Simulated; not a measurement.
# Short convergence ladders for the (110) slab of PbSe (cut from a parent of space group no. 225; 8 atoms in the cell)

```
PbSe
1.0
    6.10164     0.00000     0.00000
    0.00000     4.31451     0.00000
    0.00000     0.00000    20.47182
Pb Se
4 4
Direct
  0.00000   0.25000   0.44731
  0.50000   0.75000   0.34193
  0.00000   0.25000   0.65807
  0.50000   0.75000   0.55269
  0.00000   0.75000   0.34193
  0.50000   0.25000   0.44731
  0.00000   0.75000   0.55269
  0.50000   0.25000   0.65807
```

Base method: PBE (plane waves, PAW).

Base settings: basis.ecutwfc = 420 eV; kpoints.mp_grid.grid = 2 3 1; hamiltonian.xc = pbe; hamiltonian.pseudopotentials = {kind: paw} (the program's default PAW files); scf.occupations.method = fermi_dirac; scf.occupations.width = 0.01 eV.

The count of work is k-points × plane waves × bands × iterations; it is no time. Core times come from one kind of shared machine, to one figure; runs under 30 s give none.

**The vacuum**

The mesh stays at the base's, so the ladder's end is converged at best in this setting alone.

Only quantities that move along the ladder and can be compared are tabulated; the gap is left out on so coarse a mesh.

| vacuum between outermost atoms (Å) | free energy less the last step's (meV/atom) | largest difference of a force vector from the last step's (eV/Å) | count of work / last |
|---|---|---|---|
| 3.0 | -61.13 | 0.702 | 0.23 |
| 4.0 | -18.90 | 0.237 | 0.26 |
| 5.0 | -5.83 | 0.061 | 0.28 |
| 6.0 | -2.06 | 0.017 | 0.30 |
| 7.0 | -0.74 | 0.007 | 0.33 |
| 8.0 | -0.27 | 0.002 | 0.35 |
| 10.0 | -0.04 | 0.000 | 0.40 |
| 12.0 | -0.01 | 0.000 | 0.45 |
| 14.0 | -0.01 | 0.000 | 0.50 |
| 17.0 | -0.01 | 0.000 | 0.57 |
| 20.0 | -0.01 | 0.000 | 0.64 |
| 25.0 | 0.00 | 0.000 | 0.77 |
| 30.0 | 0.00 | 0.000 | 1.0 |

Smallest vacuum between outermost atoms (Å) that holds the free energy within 5 meV/atom of the last step, with all finer ones: 6.0, at 0.30 of the last step's count of work; the step before is off by 5.8 meV/atom.

Smallest vacuum between outermost atoms (Å) that holds the forces within 0.02 eV/Å of the last step, with all finer ones: 6.0, at 0.30 of the last step's count of work; the step before is off by 0.061 eV/Å.

**The k-point mesh**

Only quantities that move along the ladder and can be compared are tabulated.

```tsv
kpoints.mp_grid.grid	free energy less the last step's (meV/atom)	largest difference of a force vector from the last step's (eV/Å)	gap on the mesh (eV)	count of work / last	core time / last (rough)
1 2 1	-729.07	0.603	1.429	0.048	–
2 2 1	159.50	0.446	0.915	0.095	–
2 3 1	112.02	0.385	1.177	0.095	–
3 4 1	-23.70	0.097	1.140	0.12	–
4 5 1	5.38	0.066	0.993	0.19	–
4 6 1	5.24	0.054	0.926	0.25	–
5 7 1	-0.43	0.019	0.930	0.25	–
6 8 1	0.14	0.013	0.915	0.42	0.4
7 9 1	0.10	0.007	0.942	0.42	0.3
8 11 1	-0.03	0.003	0.974	0.62	0.5
9 12 1	0.06	0.002	0.937	0.73	0.3
10 14 1	0.00	0.000	0.914	1.0	1
```

Coarsest kpoints.mp_grid.grid that holds the forces within 0.01 eV/Å of the last step, with all finer ones: 7 9 1, at 0.42 of the last step's count of work and about 0.3 of the last step's time; the step before is off by 0.013 eV/Å.

Coarsest kpoints.mp_grid.grid that holds the free energy within 2 meV/atom of the last step, with all finer ones: 5 7 1, at 0.25 of the last step's count of work; the step before is off by 5.2 meV/atom.

Two neighbours can agree and both be off: 4 5 1 and 4 6 1 differ by 0.14 meV/atom in the free energy, yet lie about 5.2 meV/atom from the last step.

The gap on the mesh jumps up and down from mesh to mesh; it is no smooth measure of convergence.

**The plane-wave cutoff**

The mesh stays at the base's, so the ladder's end is converged at best in this setting alone.

Only quantities that move along the ladder and can be compared are tabulated; the gap is left out on so coarse a mesh.

| basis.ecutwfc | free energy less the last step's (meV/atom) | largest difference of a force vector from the last step's (eV/Å) | count of work / last |
|---|---|---|---|
| 210 eV | 2783.03 | 0.145 | 0.14 |
| 250 eV | 502.06 | 0.021 | 0.16 |
| 295 eV | 46.93 | 0.009 | 0.21 |
| 355 eV | 1.38 | 0.000 | 0.28 |
| 420 eV | 0.61 | 0.000 | 0.35 |
| 505 eV | 0.14 | 0.000 | 0.47 |
| 630 eV | 0.04 | 0.000 | 0.65 |
| 840 eV | 0.00 | 0.000 | 1.0 |

Coarsest basis.ecutwfc that holds the forces within 0.01 eV/Å of the last step, with all finer ones: 295 eV, at 0.21 of the last step's count of work; the step before is off by 0.021 eV/Å.

Coarsest basis.ecutwfc that holds the free energy within 2 meV/atom of the last step, with all finer ones: 355 eV, at 0.28 of the last step's count of work; the step before is off by 47 meV/atom.

On the base run: the starting cell has typed, rounded lattice constants, without a prior relaxation at this level. The slab is cut from that crystal, and its faces are unrelaxed. Its lattice was rescaled by up to half a per cent. Spin-orbit coupling is off. Spin polarisation is off, though cut faces can carry moments; a gap of a slab can lie between surface states. In the base run, forces exceed 1 eV/Å. Another mesh or the band path of this cell gives a smaller gap, so this value is not converged in the mesh.

Left out of this page: 1 run of the series outside the window shown, repeating another row's setting, or not comparable.

Keys are those of the program.
